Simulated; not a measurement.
**Ba(Zr,Ti)S3: Ba4TiZr3S12**

A 20-atom cell of Ba(Zr,Ti)S3 started in the GdFeO3-type perovskite structure, site fractions Zr 0.750, Ti 0.250, short-range order -0.33 in the first shell of the mixed sites (0 is random, a negative value favours unlike neighbours), space group P-1 at the end.

Methods: PBE (plane waves to 420 eV, PAW); HSE06 (plane waves to 420 eV, PAW). Geometries and values that name no level are of the first. No spin–orbit coupling; the runs are not spin-polarised; PBE gaps are too small against experiment. Its k-point mesh 3×3×2, Fermi–Dirac width 0.01 eV. HSE06 ran on meshes of its own (2×2×2); its edges and gaps are taken over the mesh and over extra points off it, mostly where PBE has its edges.

| Item | Value |
|---|---|
| volume per atom | 24.61 Å³ |
| Ba–S bonds | 3.352 Å on average, from 3.157 to 3.858 (36) |
| Ba–Zr distances (neighbouring cations, not bonds) | 4.326 Å on average, from 4.049 to 4.652 (24) |
| S–Zr bonds | 2.553 Å on average, from 2.521 to 2.586 (18) |
| Ba–Ti distances (neighbouring cations, not bonds) | 4.188 Å on average, from 4.023 to 4.325 (the 6 nearest of the 8 Ba around Ti; the two farthest are left out, so this average is not comparable with that of Ba–Zr, which counts all 8 around each Zr) |
| check of the structure type | not passed: over a tenth of the atoms count other neighbours than the ideal type within 1.2 times their shortest bond (scaled by covalent radii), so no mixing enthalpy is given |
| PBE gap over the mesh and a search of the zone | 0.66 eV |
| HSE06 gap (2×2×2 mesh) | 1.42 eV |

```xyz
20
Lattice="0.0027 -0.0040 6.9798 7.0811 -0.0102 0.0027 -0.0144 9.9586 -0.0057" Properties=species:S:1:pos:R:3 pbc="T T T"
Ba     0.3451     2.4386     0.0718
Ba     6.7244     7.5058     6.9050
Ba     3.2131     7.5100     3.5502
Ba     3.8563     2.4343     3.4266
Zr     0.0014    -0.0020     3.4899
Ti     3.5405    -0.0051     0.0014
Zr     3.5334     4.9742    -0.0015
Zr    -0.0058     4.9773     3.4870
S      7.0458     2.4732     3.9134
S      0.0236     7.4712     3.0634
S      3.5601     7.5286     0.3978
S      3.5093     2.4158     6.5790
S      1.5720     9.6487     5.4825
S      5.4974     0.2957     1.4943
S      2.0343     0.2940     1.9215
S      5.0351     9.6503     5.0553
S      4.9833     5.2815     4.9175
S      2.0861     4.6629     2.0593
S      5.6203     4.6550     1.4254
S      1.4491     5.2894     5.5514
```
